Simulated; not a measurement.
Start from SrVO3 in the cubic perovskite structure (space group Pm-3m, No. 221; ferromagnetic).

```yaml
crystal:
  lattice:
    - [3.84069, 0.00000, 0.00000]
    - [0.00000, 3.84069, 0.00000]
    - [0.00000, 0.00000, 3.84069]
  atoms:
    - { symbol: Sr, position: [0.00000, 0.00000, 0.00000] }
    - { symbol: V, position: [0.50000, 0.50000, 0.50000] }
    - { symbol: O, position: [0.00000, 0.50000, 0.50000] }
    - { symbol: O, position: [0.50000, 0.50000, 0.00000] }
    - { symbol: O, position: [0.50000, 0.00000, 0.50000] }
```

Cartesian axes are those of the cell as printed.

Method: DFT with r2SCAN, PAW potentials and a 500 eV plane-wave cutoff, no SOC.

Before the change:

```
Property                               Value
-----------------------------  -------------
Shortest interatomic distance        1.920 Å
Pressure                             0.0 GPa
Magnetic state                 ferromagnetic
Largest site moment                  0.82 μB
```

One thing is altered: a pure shear with ε_xy = ε_yx = -0.0173, atoms relaxed at fixed cell.

Question: What happens to the energy relative to the base?

Answer: The energy increases by 5.4 meV/atom.

Question: Estimate the effect on the shortest interatomic distance.

Answer: The shortest interatomic distance is still 1.920 Å.

Question: Predict the new pressure.

Answer: The pressure (mean of the normal stresses, compression positive) hardly moves (0.1 GPa, against 0.0 GPa before the change).

Question: Predict the new magnetic state.

Answer: The magnetic state remains ferromagnetic.

Question: What does the calculation give for the largest site moment after the change?

Answer: The largest site moment is still 0.82 μB.

Real SrVO3 is a paramagnetic metal without magnetic order; the ferromagnetic state is the one that was set and kept in these r2SCAN runs, and other magnetic states were not compared. Without a gap, meshes like the base's 12×12×12 leave anisotropic stresses uncertain by several tenths of a GPa, and small strain energies with them. The cells carry an imposed strain or load. No phonon test of stability was made. No Hubbard U is applied, and correlation can decide whether such a compound is a metal.
